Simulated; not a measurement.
The starting structures come from a database of crystals and need not be the phases stable at ambient conditions.

 Where the default PAW files enter, the runs use the earlier of the program's two default sets.

**Evanescent states of KSc(MoO$_{4}$)$_{2}$ (P-3m1, not sure to be the ambient phase, 12 atoms a cell, 18.5 Å³ an atom, -6 GPa at this level) along the normal of (001)**

The numbers are results of r2SCAN (plane waves, PAW), not measurements.

The gap is the functional's own, uncorrected, and κ follows it; spin-orbit coupling is left out.

Energies count from the valence-band top; κ is the least over a 6×6 mesh across the current.

```tsv
E (eV)	κ (1/Å)	where
0.10	0.300	off Γ
0.28	0.453	off Γ
0.47	0.517	off Γ
0.67	0.539	Γ
0.85	0.555	Γ
1.04	0.569	Γ
1.24	0.580	Γ
1.43	0.589	Γ
1.61	0.594	Γ
1.80	0.597	Γ
2.00	0.596	Γ
2.19	0.593	Γ
2.38	0.586	Γ
2.56	0.576	Γ
2.75	0.561	Γ
2.94	0.540	Γ
3.13	0.512	Γ
3.33	0.473	Γ
3.52	0.416	Γ
3.71	0.318	Γ
```

Problem. How thick must the barrier be to attenuate the transmission by 10^6 when the electrodes' Fermi level lies at 2.00 eV, and what attenuation does that film give at 1.61 eV?

Solution. d = 6 ln 10 / (2 × 0.596) = 11.6 Å. At 1.61 eV it gives 6 × 0.594/0.596 = 6.0 decades.
